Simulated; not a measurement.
Unnamed-code run on ZnCo (P3m1, 2 atoms in the cell): self-consistent single point.

Method of the run: PBEsol, default PAW files made with PBE (plane waves; the unnamed code).

The change in words: lattice scaled by 0.98; basis.ecutwfc: 420 eV → 210 eV. Reference geometry:
```xyz
2
Lattice="2.6203 0.0000 0.0000 -1.3101 2.2692 0.0000 0.0000 0.0000 4.1925" Properties=species:S:1:pos:R:3 pbc="T T T"
Zn     1.3101     0.7564     0.0500
Co     0.0000     0.0000     2.0963
```
Moments meant for the start (each program seeds them in its own way; μB, in the order of the atoms Zn Co): 0.0 3.0.

Reference input (self-consistent single point, DFT, PBEsol, plane waves, default PAW files made with PBE): basis.ecutwfc = 420 eV; kpoints.mp_grid.grid = 12 12 7; hamiltonian.xc = pbesol; hamiltonian.pseudopotentials = {kind: paw} (the program's default PAW files); magnetization.spin_polarized = true; scf.occupations.method = gaussian; scf.occupations.width = 0.1 eV. This run's input differs from it in these lines:

Unnamed-code input:
```diff
@@ -3,10 +3,10 @@
   lattice:
-    - [2.620256, 0.000000, 0.000000]
-    - [-1.310128, 2.269209, 0.000000]
-    - [0.000000, 0.000000, 4.192538]
+    - [2.567851, 0.000000, 0.000000]
+    - [-1.283925, 2.223825, 0.000000]
+    - [0.000000, 0.000000, 4.108687]
   atoms:
-    - { symbol: Zn, position_ang: [1.310129, 0.756402, 0.050000] }
-    - { symbol: Co, position_ang: [0.000000, 0.000000, 2.096269], spin: 3.0 }
+    - { symbol: Zn, position_ang: [1.283927, 0.741274, 0.049000] }
+    - { symbol: Co, position_ang: [0.000000, 0.000000, 2.054343], spin: 3.0 }
 basis:
-  ecutwfc: 420.0
+  ecutwfc: 210.0
 kpoints:
```

The program printed (abridged):

```
SCF iter   1: F=—  HF=-8357.949075 eV  |F-HF|=—  |Δ(HF+E_count)|=         —  Δρ=2.40e-1 (↑2.40e-1 ↓9.32e-2)  dr2=9.05e0  dr2_m=2.42e0  M=1.698 μB ∫|m|=1.849 μB  β_m=0.30  ethr=3.10e-3  ⟨swp⟩=3.0  Hψ=16186  notcnv=0
Mixer restart at iter 1: flushing history
all-band conjugate gradients solve this SCF's bands
preconditioner: auto → none
   [... lines left out ...]
SCF iter  13: F=—  HF=-8353.123260 eV  |F-HF|=—  |Δ(HF+E_count)|=   3.35e-8  Δρ=1.71e-5 (↑5.35e-6 ↓1.71e-5)  dr2=8.19e-8  dr2_m=1.02e-8  M=1.259 μB ∫|m|=1.448 μB  β_m=0.70  ethr=1.43e-9  ⟨swp⟩=2.0  Hψ=5396  notcnv=0  defer=158
SCF iter  14: F=-8353.123259 eV  HF=-8353.123260 eV  |F-HF|=2.94e-8  |Δ(HF+E_count)|=  8.73e-11  Δρ=1.18e-5 (↑3.06e-6 ↓1.18e-5)  dr2=3.67e-8  dr2_m=5.28e-9  M=1.259 μB ∫|m|=1.448 μB  ethr=2.82e-10  ⟨swp⟩=4.8  Hψ=13695  notcnv=0
SCF 1 converged in 14 iterations: F = -8353.123259 eV  dr2 = 3.67e-8
Magnetization: 1.2593 μB (15.1297 up, 13.8703 down)
Absolute magnetization: 1.4481 μB (∫|ρ↑−ρ↓|, with the PAW one-centre terms)
Spin contamination: 0.0338 ħ² per cell (⟨S²⟩ above its minimum at these occupations)
Per-site moments (μB) at R_I (Å): [(-0.020767593335063443, 1.0287186194799691), (1.3426627225795873, 1.0287186194799691)]
Free energy (F): -8353.123259 eV
Internal energy: -8353.108545 eV  (E = F + TS)
E sigma→0 (E₀):  -8353.115902 eV
Entropy (-TS):   -0.014715 eV (-7.357 meV/atom)
Fermi energy:    14.890145 eV
--- Forces (eV/Å), atoms counted from 1 ---
  atom   1  Zn    -0.00000000     0.00000000    -0.19683826
  atom   2  Co     0.00000000    -0.00000000     0.19684376
--- Stress (GPa, compression-positive) ---
      -13.304601      -0.000000       0.000000
       -0.000000     -13.304601      -0.000000
        0.000000      -0.000000     -11.229497
  P = ⅓ Tr σ = -12.6129 GPa (-126.129 kbar)
  The stress holds the Pulay correction. Without it, at fixed plane waves, as pw.x and ABINIT print it: P = -641.9060 GPa
```

The run converged in 14 iterations. Against the reference run the free energy rises by 10.3 eV/atom, the pressure goes from -9.31 to -12.61 GPa, the largest force goes from 0.348 to 0.197 eV/Å and the size of the net moment goes from 0.71 to 0.63 μB/atom.

The starting cell comes from a database of computed structures (which also holds hypothetical and non-ambient phases and stackings), without a prior relaxation at this level. Its lattice was rescaled by up to half a per cent. One atom was moved a little off its site on purpose. For this run, on top of that: lattice scaled by 0.98. With one magnetic atom in the cell only a parallel order is possible. The unnamed code's pressure includes its estimate of the finite-basis (Pulay) stress. Without the estimate this run gives -641.91 GPa. The cutoff of 210 eV lies below the one recommended for these files and is far too low here: nearly all of the rise in energy is basis-set error, not the cost of compression. Compression should raise the pressure; that it falls here shows that the Pulay estimate can't mend so small a basis. The changes in force and moment mix both causes and can't be put down to the smaller lattice alone.
